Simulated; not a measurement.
**A computed series for KNbO3: response to strain**

Start from KNbO$_{3}$ in the cubic perovskite structure (space group Pm-3m, No. 221; a = 3.987 Å). Axes: x, y, z lie along the cube axes.

Strains are applied to the cell and any free atomic positions relax; under biaxial strain the out-of-plane vector relaxes too; under stress the whole cell relaxes.

Calculations: PBEsol/PAW, no spin-orbit coupling, earlier PAW set.

Notes on the quantities. energy relative to the base: free energy F.

| variant | volume per atom | gap character | smallest direct gap | energy relative to the base |
|---|---|---|---|---|
| base | 12.67 Å³ | indirect, R → Γ | 2.18 eV | 0 meV/atom |
| biaxial strain +2.70 %, plane normal [001], relaxed out of plane | 13.24 Å³ | indirect, A → Γ | 2.07 eV | ? |
| isotropic strain +1.92 % | 13.42 Å³ | indirect, R → Γ | 2.08 eV | ? |
| tensor shear ε_xy = +0.79 % | 12.67 Å³ | indirect, T → Γ | 2.13 eV | +0.9 meV/atom |
| uniaxial stress, 2 GPa tension along x | 12.72 Å³ | indirect, A → Γ | 2.17 eV | +0.4 meV/atom |
| uniaxial stress, 1 GPa tension along x | 12.70 Å³ | indirect, A → Γ | 2.18 eV | +0.1 meV/atom |
| tensor shear ε_yz = −1.62 % | 12.67 Å³ | indirect, T → Γ | 2.07 eV | +3.9 meV/atom |

### Question
Complete the table.

### Answer

- biaxial strain +2.70 %, plane normal [001], relaxed out of plane, energy relative to the base: +25 meV/atom
- isotropic strain +1.92 %, energy relative to the base: +23 meV/atom

Stability under load was not tested beyond the relaxation. Many cubic perovskites are stable only at high temperature; tilts and polar distortions were not tested. This is not the structure that KNbO3 has at room temperature and ambient pressure. k-point labels follow each cell's own Brillouin zone.
